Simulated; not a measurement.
Hf on the Al site + N vacancy in wurtzite AlN (start: the Al site; N 1.91 Å away, along c; 96-site cell, 2×2×2 shifted sampling). Method: PBE, PAW (plane waves to 420 eV). Total energies of the localised charge states, counted from that of charge +2, and their image corrections (point charge with alignment); the host's valence-band maximum lies at 6.942 eV on the cells' energy zero and its gap is 4.03 eV.

```json
[
 {"charge": "+2", "moment (μB)": "not spin-polarised", "E − E(first) (eV)": "0.000", "correction (eV)": "1.374"},
 {"charge": "+1", "moment (μB)": "1.0", "E − E(first) (eV)": "9.794", "correction (eV)": "0.476"},
 {"charge": "0", "moment (μB)": "2.0", "E − E(first) (eV)": "19.668", "correction (eV)": "0.000"},
 {"charge": "−1", "moment (μB)": "1.0", "E − E(first) (eV)": "30.079", "correction (eV)": "-0.055"}
]
```

Task: Derive the transition levels above the valence-band maximum and say which of them are thermodynamic.

Result: A level is the Fermi energy at which two charges have equal formation energy: ε(q/q′) = [E(q′) + corr(q′) − E(q) − corr(q)] / (q − q′) − E_VBM.
ε(+2/+1) = [(9.794 + 0.476) − (0.000 + 1.374)] / 1 − 6.942 = 1.95 eV
ε(+1/0) = [(19.668 + 0.000) − (9.794 + 0.476)] / 1 − 6.942 = 2.46 eV
ε(0/−1) = [(30.079 + -0.055) − (19.668 + 0.000)] / 1 − 6.942 = 3.41 eV
Thermodynamic levels at least 0.1 eV inside the gap: (+2/+1) at 1.95 eV; (+1/0) at 2.46 eV; (0/−1) at 3.41 eV. Corrections reach 1.37 eV, so the outer levels may be off by several tenths of an eV. Charges with a result: +2, +1, 0, −1. Others weren't obtained, and one of them could lie lower, also by skipping a charge. The geometries come from one start. Flagged in the runs: a host whose relaxation on this sampling wasn't shown to rest, a strain field that reaches the edge of the cell.
